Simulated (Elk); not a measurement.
## Several settings converged on Bi (R-3m, 2 atoms in the cell)

```yaml
crystal:
  lattice:
    - [4.14499, -2.26363, 0.00000]
    - [4.14499, 2.26363, 0.00000]
    - [2.90880, 0.00000, 3.72073]
  atoms:
    - { symbol: Bi, position: [0.23824, 0.23824, 0.23824] }
    - { symbol: Bi, position: [0.76600, 0.76600, 0.76600] }
```

Base method: Elk with PBEsol, all-electron FP-LAPW, Elk's shipped species files, APW+lo basis with extra local orbitals.

Base settings: xctype = 22; rgkmax = 8; stype = 3; swidth = 0.00367493 Ha; ngridk = 3 3 3; gmaxvr = 16 1/bohr; nxlo = 2; lorbcnd = true; rmtscf = 0.98; lmaxi = 3.

**The density cutoff**

The second cell is the first with its lattice scaled by 0.98.

The mesh stays at the base's, so the ladder's end is converged at best in this setting alone.

Only quantities that move along the ladder and can be compared are tabulated.

| gmaxvr | free energy less the last step's (meV/atom) | energy of the compressed cell less the first (meV/atom) |
|---|---|---|
| 5.8 1/bohr | -4.81 | 15.53 |
| 6.5 1/bohr | -5.05 | 15.78 |
| 7.1 1/bohr | -3.56 | 15.80 |
| 8.2 1/bohr | -2.50 | 15.66 |
| 9.2 1/bohr | -2.66 | 15.79 |
| 10.1 1/bohr | -1.81 | 15.60 |
| 11.7 1/bohr | -1.10 | 15.50 |
| 16 1/bohr | 0.00 | 15.89 |

Coarsest gmaxvr that holds the free energy within 2 meV/atom: not settled: the last two steps still differ by 1.1 meV/atom, over half the tolerance, so the ladder does not show it.

Coarsest gmaxvr that holds the energy of the compressed cell less the first within 0.2 meV/atom: not settled: the last two steps still differ by 0.39 meV/atom, over half the tolerance, so the ladder does not show it.

Two neighbours can agree and both be off: 5.8 1/bohr and 6.5 1/bohr differ by 0.24 meV/atom in the free energy, yet lie 4.81 and 5.05 meV/atom from the last step.

**The setting lmaxapw**

The mesh stays at the base's, so the ladder's end is converged at best in this setting alone.

Only quantities that move along the ladder and can be compared are tabulated.

| lmaxapw | free energy less the last step's (meV/atom) |
|---|---|
| 6 | -11.41 |
| 7 | -5.03 |
| 9 | -0.46 |
| 10 | -0.04 |
| 12 | 0.03 |
| 14 | 0.00 |

Coarsest tabulated lmaxapw that holds the free energy within 2 meV/atom of the last step, with all finer ones: 9; the row before, 7, is off by 5.0 meV/atom. The base's own value, 8, is not tabulated and might also do.

On the base run: the starting cell has typed, rounded lattice constants, without a prior relaxation at this level. Its lattice was rescaled by up to half a per cent. One atom was moved a little off its site on purpose. Values depend on the basis (sphere radii, cutoffs, local orbitals), which need not be converged.

Left out of this page: 2 runs of the series outside the window shown, repeating another row's setting, or not comparable.
